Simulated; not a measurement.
# zincblende BN (F-43m) under hydrostatic pressure

Cell and atoms are relaxed with PBEsol to each stress (compression positive); bands and masses by r2SCAN, rigid bands (plane waves, PAW, scalar-relativistic).

Space group F-43m (No. 216); a = b = c = 3.606 Å, α = β = γ = 90.00°

| atom | site | symmetry | x | y | z |
|---|---|---|---|---|---|
| B | 4a | -43m | 0.0000 | 0.0000 | 0.0000 |
| N | 4d | -43m | 0.7500 | 0.7500 | 0.7500 |
(The calculation used a cell of 2 atoms; values per cell refer to that cell.)

| stress (GPa) | ln(V/V₀) (%) | gap (eV) | mean mₑ* |
|---|---|---|---|
| -18.00 | 5.13 | 4.939 | 0.39 |
| -9.00 | 2.44 | 4.977 | 0.38 |
| 0 | 0 | 5.008 | 0.38 |
| 9.00 | -2.24 | 5.037 | 0.38 |
| 18.00 | -4.32 | 5.062 | 0.38 |

 Masses are conductivity masses at 300 K in electron masses, harmonic means over x, y and z.

Question: Estimate the bulk modulus from the two loads next to zero.

Answer: B ≈ −Δp/Δln V = 18.00 GPa/4.68 % = 380 GPa (PBEsol), a mean over this interval.

Question: How fast does the gap move on either side of zero load?

Answer: Under tension, (4.939 − 5.008) eV over -18.00 GPa = 4 meV/GPa, or about -1.3 eV per unit ln V; under compression, (5.062 − 5.008) eV over 18.00 GPa = 3 meV/GPa, or about -1.3 eV per unit ln V. The two slopes part by 1 meV/GPa; gaps are resolved to about 0.01 eV, which allows 1 meV/GPa, so these rows don't tell them apart.

Masses are those of dilute carriers in rigid bands with one relaxation time, without polarons. Third decimals of gaps are kept for the arithmetic. Spin-orbit coupling is left out. Every relaxation keeps the zincblende phase (space group F-43m under this load), so a transition, a distortion that breaks the symmetry or fracture can't show.
